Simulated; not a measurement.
Formation energy of the bound charge states of Si vacancy + 1 H in metastable 2H silicon carbide (start: the Si site; 1 H on the vacancy's neighbours; 96-site cell, 2×2×2 shifted sampling) against the Fermi level, Si-rich (Δμ(Si) = 0.00 eV, Δμ(H) = -0.22 eV, bounded by CH4 molecule; only phases computed here count, gases as isolated molecules at 0 K). The numbers are results of PBE, PAW (plane waves to 420 eV), not measurements.

Set-up: 96-site cell; 2×2×2 shifted k-points; host gap 2.31 eV; charged states image-corrected; total moments 1 μB (q = 0), 0 (q = −1, open-shell with opposed local moments; a start at 2 μB fell to it) and 1 μB (q = −2); the high-spin 3 μB state of q = 0 wasn't tried and may lie lower, which would move the (0/−1) crossing up; corrections pass 1 eV, so highly charged states may be off by several tenths; flagged in the runs: a host whose relaxation on this sampling wasn't shown to rest.

```json
[
 {"E_F − E_VBM (eV)": "0.00", "q = 0": "5.95", "q = −1": "6.68", "q = −2": "8.10"},
 {"E_F − E_VBM (eV)": "0.29", "q = 0": "5.95", "q = −1": "6.39", "q = −2": "7.52"},
 {"E_F − E_VBM (eV)": "0.58", "q = 0": "5.95", "q = −1": "6.10", "q = −2": "6.94"},
 {"E_F − E_VBM (eV)": "0.87", "q = 0": "5.95", "q = −1": "5.82", "q = −2": "6.37"},
 {"E_F − E_VBM (eV)": "1.15", "q = 0": "5.95", "q = −1": "5.53", "q = −2": "5.79"},
 {"E_F − E_VBM (eV)": "1.44", "q = 0": "5.95", "q = −1": "5.24", "q = −2": "5.21"},
 {"E_F − E_VBM (eV)": "1.73", "q = 0": "5.95", "q = −1": "4.95", "q = −2": "4.64"},
 {"E_F − E_VBM (eV)": "2.02", "q = 0": "5.95", "q = −1": "4.66", "q = −2": "4.06"},
 {"E_F − E_VBM (eV)": "2.31", "q = 0": "5.95", "q = −1": "4.37", "q = −2": "3.48"}
]
```

Crossings of the lowest lines: (0/−1) at 0.73 eV; (−1/−2) at 1.42 eV.
